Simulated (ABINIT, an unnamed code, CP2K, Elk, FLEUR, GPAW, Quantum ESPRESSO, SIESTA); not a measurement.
Code comparison for a sheet of CdI₂ (3 atoms in the cell)

Self-consistent single point.

```
CELL_PARAMETERS angstrom
      4.24000     0.00000     0.00000
     -2.12000     3.67195     0.00000
      0.00000     0.00000    17.44736
ATOMIC_POSITIONS crystal
  Cd 0.00030 0.98927 0.50256
  I  0.33322 0.66715 0.59224
  I  0.66648 0.34358 0.40520
```

All programs got the same cell, k-point mesh and kind of occupations (in the unnamed code's words: kpoints.mp_grid.grid = 6 6 1; scf.occupations.method = fermi_dirac; scf.occupations.width = 0.0073 Ry); potentials, basis and cutoffs are each program's usual ones.

```
code                                                                                                                                model  largest force (eV/Å)  gap on the mesh (eV)  k-points           cutoff
----------------  -----------------------------------------------------------------------------------------------------------------------  --------------------  --------------------  --------  ---------------
Elk                                                          PBE, all-electron FP-LAPW, Elk's shipped species files, default APW+lo basis                     –                 2.555        36         rgkmax 7
GPAW                                                                                         PBE, GPAW PAW datasets PBE (gpaw-data 1.0.1)                 0.893                     –        20           600 eV
FLEUR                                                         PBE, all-electron FLAPW (FLEUR, film geometry), scalar-relativistic valence                 0.879                 2.595        20  Kmax 4.1 1/bohr
CP2K                                                              PBE, GPW, DZVP-MOLOPT-SR-GTH basis, GTH-PBE potentials (GTH_POTENTIALS)                 1.078                 2.689        20      grid 500 Ry
ABINIT                                                                                                        PBE, PAW (JTH v2.0 PBE PAW)                 0.906                 2.586        20            20 Ha
Quantum ESPRESSO                                                                           PBE, GBRV 1.5 ultrasoft (PBE) pseudopotentials                 0.922                 2.580        20            40 Ry
SIESTA            GGA PBE, numerical atomic orbitals DZP, PseudoDojo PBE standard norm-conserving potentials (rewritten from UPF to PSML)                 0.699                 2.858        22      grid 300 Ry
unnamed                                                                                                            PBE, default PAW files                 0.893                 2.596        20          30.9 Ry
```

Size of the force on each atom (eV/Å):

| code | Cd1 | I2 | I3 |
|---|---|---|---|
| GPAW | 0.464 | 0.893 | 0.489 |
| FLEUR | 0.472 | 0.879 | 0.465 |
| CP2K | 0.516 | 1.078 | 0.627 |
| ABINIT | 0.468 | 0.906 | 0.494 |
| Quantum ESPRESSO | 0.465 | 0.922 | 0.513 |
| SIESTA | 0.506 | 0.699 | 0.262 |
| unnamed code | 0.460 | 0.893 | 0.488 |

A dash marks a value that a program does not give, or that is left out as unsure.

No gap is tabulated for GPAW: it is not read from that output, or partly filled or unconverged empty levels leave it unsure.

Gaps are read on the mesh.

The spread over the programs that give each value: largest force within 0.379 eV/Å; gap on the mesh within 0.303 eV.

The starting cell was generated: these elements placed on a structure prototype, without a prior relaxation; it need not be a known phase or ordering of this composition. Its atoms were displaced at random. On the unnamed code's run: Spin-orbit coupling is off.

Why do the programs differ, and what cannot be compared?

Differences of this kind can come from the potentials, where these differ, and from what each basis and cutoff leave unconverged. The valence holds different numbers of electrons (GPAW 26, FLEUR 52, CP2K 26, ABINIT 26, Quantum ESPRESSO 26, SIESTA 34, the unnamed code 54). The zero of total energies and Fermi levels follows the potentials and each program's conventions, so they are not compared here. CP2K and SIESTA use small atom-centred bases, whose incompleteness enters pressures, forces and empty levels differently from a plane-wave cutoff. Elk and FLEUR treat all electrons, but the usual bases taken here (sphere radii, linearisation, local orbitals, empty states) were not tested for convergence, so the values are no reference for the others. The unnamed code's smearing width was typed in Ry to four decimals, so it matches the others to a few per cent. The programs reduce the same mesh by symmetry to different extents, which changes the work and not the result.

Keys are those of the unnamed code.
